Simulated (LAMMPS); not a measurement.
Chemical order in Al (fcc) with 90 % of Al sites Cu, bulk, by atom swaps with MD.

All values are model results, not measurements: classical MD, pair style adp, file AlCu.adp, run in LAMMPS.

```tsv
T (K)	Warren-Cowley parameter Al-Cu, first shell (negative: neighbours more often than at random; error set to 0.002 at least)	energy change
390	-0.057 ± 0.002	-24 meV/atom
660	-0.056 ± 0.002	-26 meV/atom
920	-0.045 ± 0.002	-22 meV/atom
```

The energy change is from the random arrangement to the swapped one at the same temperature. At 390 and 660 K the order was still growing when the runs ended, after about 17 swap attempts per atom, so these two rows are not equilibrium values and don't show how order changes between them. The ± values are statistical; neither this drift nor the model's systematic error is in them.
